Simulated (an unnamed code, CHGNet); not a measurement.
# How well does each level of theory give the lattice parameter a of rutile RuO2?

Reference value: 4.497 Å (measured, room temperature, no zero-point or thermal correction; as tabulated in Hiroi (2015), arXiv:1503.02262).

### Question
What do CHGNet-r²SCAN, PBE, PBE-D4, r²SCAN, HSE06 give, and how far is each from the reference?

### Answer

```json
[
 {"level (code)": "CHGNet-r²SCAN", "value (Å)": "4.457", "difference (%)": "-0.89"},
 {"level (code)": "PBE (unnamed code)", "value (Å)": "4.523", "difference (%)": "+0.58"},
 {"level (code)": "PBE-D4 (unnamed code)", "value (Å)": "4.496", "difference (%)": "-0.02"},
 {"level (code)": "r²SCAN (unnamed code)", "value (Å)": "4.480", "difference (%)": "-0.38"},
 {"level (code)": "HSE06 (unnamed code)", "value (Å)": "4.447", "difference (%)": "-1.11"}
]
```

The reference is not for a static lattice or low temperature, so close values are not ranked against it.

The measured value isn't corrected to a static lattice, so vibrations enter the comparison. The crystal itself was run without spin with PBE, PBE-D4, r²SCAN, HSE06; a magnetic state was not tried in these runs. PBE-D4, HSE06: the run has no spin polarisation, so it can have missed a magnetic state. PBE-D4: a distance lies near a switch of the dispersion term, which can move the cell. Cutoffs and k meshes differ between the levels. The unnamed code's density-functional and Hartree–Fock values are scalar-relativistic unless marked +SOC, with PAW data made under PBE.

Machine-learned potentials (CHGNet-r²SCAN) are trained on DFT data: a solid inside that data is no test of them.

Differences are worked out from the printed values.

The unnamed code is a program for electronic structure.
